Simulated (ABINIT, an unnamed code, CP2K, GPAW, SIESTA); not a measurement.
**MgAu (Pm-3m, 2 atoms in the cell) computed with different codes at matched settings**

Self-consistent single point.

```xyz
2
Lattice="3.2385 0.0000 0.0000 0.0000 3.2385 0.0000 0.0000 0.0000 3.2385" Properties=species:S:1:pos:R:3 pbc="T T T"
Mg     1.6193     1.6193     1.6193
Au     0.0000     0.0000     0.0000
```

Shared settings, as the unnamed code writes them: kpoints.mp_grid.grid = 7 7 7; scf.occupations.method = gaussian; scf.occupations.width = 0.0073 Ry. Potentials and cutoffs stand in the table.

| code | model | pressure (GPa) | cutoff |
|---|---|---|---|
| CP2K | LDA (Pade form), GPW, DZVP-MOLOPT-SR-GTH basis, GTH-PADE potentials (GTH_POTENTIALS) | 0.73 | grid 1000 Ry |
| GPAW | LDA (Perdew-Wang 92), GPAW PAW datasets LDA (gpaw-data 1.0.1) | -2.02 | 850 eV |
| unnamed code | LDA (PW92), PAW files made with PBE | -2.29 | 30.9 Ry |
| ABINIT | LDA (PW92), norm-conserving pseudopotentials (PseudoDojo nc-sr-04 LDA standard) | -2.27 | 84 Ry |
| SIESTA | LDA PW92, numerical atomic orbitals TZP, PseudoDojo LDA standard norm-conserving potentials (rewritten from UPF to PSML) | -3.97 | grid 350 Ry |

On the unnamed code's run: spin-orbit coupling is off.

The spread over the programs that give each value: pressure within 4.70 GPa.

CP2K and SIESTA use small atom-centred bases, whose incompleteness enters pressures, forces and empty levels differently from a plane-wave cutoff. The unnamed code's pressure is given at a fixed set of plane waves, as the other plane-wave codes print theirs. In the pressure, CP2K (by 3.00) and SIESTA (by 1.70) lie more than 1 GPa from the median of the plane-wave programs.

The starting cell comes from a database of computed structures (which also holds hypothetical and non-ambient phases and stackings), without a prior relaxation at this level. Its lattice was rescaled by a random factor within 2.5 % of one.

Left out of this page: Elk and FLEUR (not drawn, or without a comparable value).

Keys are those of the unnamed code.
